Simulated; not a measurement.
A computed series for SnO2: pressure series

The reference is SnO$_{2}$ in the rutile structure (space group P4_2/mnm, No. 136).

```cif
data_O4Sn2
_chemical_formula_sum 'Sn2 O4'
_space_group_name_H-M_alt 'P 1'
_space_group_IT_number 1
_cell_length_a 4.72236
_cell_length_b 4.72236
_cell_length_c 3.19034
_cell_angle_alpha 90.000
_cell_angle_beta 90.000
_cell_angle_gamma 90.000
loop_
_space_group_symop_operation_xyz
  'x, y, z'
loop_
_atom_site_label
_atom_site_type_symbol
_atom_site_fract_x
_atom_site_fract_y
_atom_site_fract_z
_atom_site_occupancy
Sn1 Sn 0.00000 0.00000 0.00000 1
Sn2 Sn 0.50000 0.50000 0.50000 1
O1 O 0.30607 0.30607 0.00000 1
O2 O 0.80607 0.19393 0.50000 1
O3 O 0.19393 0.80607 0.50000 1
O4 O 0.69393 0.69393 0.00000 1
```

Cell and atoms are relaxed at each pressure.

Calculations: LDA, scalar-relativistic without spin-orbit coupling.

Notes on the quantities. enthalpy: H = E + PV relative to the base's energy.

| variant | electron mass | band gap | enthalpy | volume per atom |
|---|---|---|---|---|
| base | 0.18 mₑ along c, 0.20 mₑ across (at Γ) | 1.16 eV | – | 11.86 Å³ |
| pressure −2 GPa | 0.18 mₑ along c, 0.20 mₑ across (at Γ) | 1.05 eV | -0.15 eV/atom | 11.98 Å³ |
| pressure −1 GPa | 0.18 mₑ along c, 0.20 mₑ across (at Γ) | 1.11 eV | -0.07 eV/atom | 11.92 Å³ |
| pressure 0.9 GPa | 0.18 mₑ along c, 0.21 mₑ across (at Γ) | 1.21 eV | +0.07 eV/atom | 11.81 Å³ |
| pressure 2.1 GPa | 0.19 mₑ along c, 0.21 mₑ across (at Γ) | 1.27 eV | +0.15 eV/atom | 11.74 Å³ |
| pressure 4.5 GPa | 0.19 mₑ along c, 0.22 mₑ across (at Γ) | 1.39 eV | +0.33 eV/atom | 11.61 Å³ |
| pressure 9 GPa | 0.20 mₑ along c, 0.23 mₑ across (at Γ) | 1.61 eV | +0.65 eV/atom | 11.39 Å³ |
| pressure 15 GPa | 0.21 mₑ along c, 0.24 mₑ across (at Γ) | 1.88 eV | +1.07 eV/atom | 11.14 Å³ |
| pressure 22.5 GPa | 0.22 mₑ along c, 0.26 mₑ across (at Γ) | (withheld) | +1.59 eV/atom | 10.86 Å³ |
| pressure 30 GPa | 0.23 mₑ along c, 0.27 mₑ across (at Γ) | (withheld) | +2.09 eV/atom | 10.61 Å³ |

Problem. What belongs in the blanks?

Solution. 
- pressure 22.5 GPa, band gap: 2.20 eV
- pressure 30 GPa, band gap: 2.49 eV

Load acts through the strain it causes; cell and atoms are relaxed under it. Effective masses come from finite differences of ±0.01 Å⁻¹. No phonon test of stability was made. Every row keeps the rutile symmetry, though real SnO2 turns to the CaCl2-type structure under high pressure. Competing high-pressure phases were not computed.
